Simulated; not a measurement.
# (ScAs)6/(KF)6 rock salt (001) superlattice on KF

A (001) superlattice of 6 layers of ScAs and 6 of KF (both in the rock salt type), in-plane lattice that of KF; the cell holds Sc6As6K6F6.

All values below come from PBE (plane waves to 420 eV, PAW). No spin–orbit coupling. Its k-point mesh 10×10×1, Fermi–Dirac width 0.05 eV.

| Property | Result |
|---|---|
| period | 33.27 Å |
| in-plane lattice vector | 3.833 Å |
| strain of bulk ScAs held on this lattice, in plane and along the normal | -1.16 %, then +0.39 % |

```xyz
24
Lattice="3.8325 0.0000 0.0000 0.0000 3.8325 0.0000 0.0000 0.0000 33.2709" Properties=species:S:1:pos:R:3 pbc="T T T"
Sc     0.0000     0.0000     0.1211
As     1.9163     1.9163     0.1403
Sc     1.9163     1.9163     2.8937
As     0.0000     0.0000     2.8571
Sc     0.0000     0.0000     5.6234
As     1.9163     1.9163     5.6348
Sc     1.9163     1.9163     8.3900
As     0.0000     0.0000     8.3786
Sc     0.0000     0.0000    11.1197
As     1.9163     1.9163    11.1563
Sc     1.9163     1.9163    13.8923
As     0.0000     0.0000    13.8731
K      0.0000     0.0000    16.9309
F      1.9163     1.9163    16.6701
K      1.9163     1.9163    19.5590
F      0.0000     0.0000    19.6221
K      0.0000     0.0000    22.2996
F      1.9163     1.9163    22.2696
K      1.9163     1.9163    24.9847
F      0.0000     0.0000    25.0147
K      0.0000     0.0000    27.7253
F      1.9163     1.9163    27.6622
K      1.9163     1.9163    30.3534
F      0.0000     0.0000    30.6142
```
